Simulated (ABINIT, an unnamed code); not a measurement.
An unnamed-code input for a self-consistent single point of SrGe2Rh2 (I4/mmm, 5 atoms in the cell) (DFT, PBEsol, plane waves, PAW files made with PBE):

Unnamed-code input:
```yaml
# Sr(GeRh)2
crystal:
  lattice:
    - [-2.099185, 2.099185, 5.420205]
    - [2.099185, -2.099185, 5.420205]
    - [2.099185, 2.099185, -5.420205]
  atoms:
    - { symbol: Sr, position_ang: [0.000000, 0.000000, 0.000000] }
    - { symbol: Ge, position_ang: [-0.000000, 0.000000, 6.869243] }
    - { symbol: Ge, position_ang: [0.000000, -0.000000, 3.971167] }
    - { symbol: Rh, position_ang: [2.099185, 0.000000, 2.710103] }
    - { symbol: Rh, position_ang: [0.000000, 2.099185, 2.710103] }
kpoints:
  mp_grid: { grid: [7, 7, 7] }
hamiltonian:
  xc: pbesol
  pseudopotentials: { paw: { folder: ./paw }, kind: paw }
scf:
  occupations: { method: gaussian, width: 0.05 }
output:
  forces: true
  eigenvalues: true
  stress: true
```

Question: Translate this input to ABINIT.

Answer: One input that does it (others would too):

```
# Sr(GeRh)2, PseudoDojo nc-sr-04 PBEsol standard
pp_dirpath "./"
pseudos "Sr.upf, Ge.upf, Rh.upf"
acell 6.1799496414 6.1799496414 6.1799496414 Angstrom
rprim
        -0.3396767161    0.3396767161    0.8770629721
         0.3396767161   -0.3396767161    0.8770629721
         0.3396767161    0.3396767161   -0.8770629721
natom 5
ntypat 3
znucl 38 32 45
typat 1 2 2 3 3
xcart
         0.0000000000    0.0000000000    0.0000000000
        -0.0000000000   -0.0000000000   12.9809872065
        -0.0000000000   -0.0000000000    7.5044187722
         3.9668847349   -0.0000000000    5.1213514947
        -0.0000000000    3.9668847349    5.1213514947
ecut 1197 eV
ixc -116133
occopt 7
tsmear 0.05 eV
nband 46
kptopt 1
ngkpt 7 7 7
nshiftk 1
shiftk 0 0 0
nstep 80
toldfe 1.0e-09
prtwf 0
prtden 0
prtvol 1
```

Basis settings and potentials, where a program has them, do not carry over. This input uses DFT, PBEsol, plane waves, norm-conserving pseudopotentials (PseudoDojo nc-sr-04 PBEsol standard).

The starting cell comes from a database of computed structures (which also holds hypothetical and non-ambient phases and stackings), without a prior relaxation at this level.
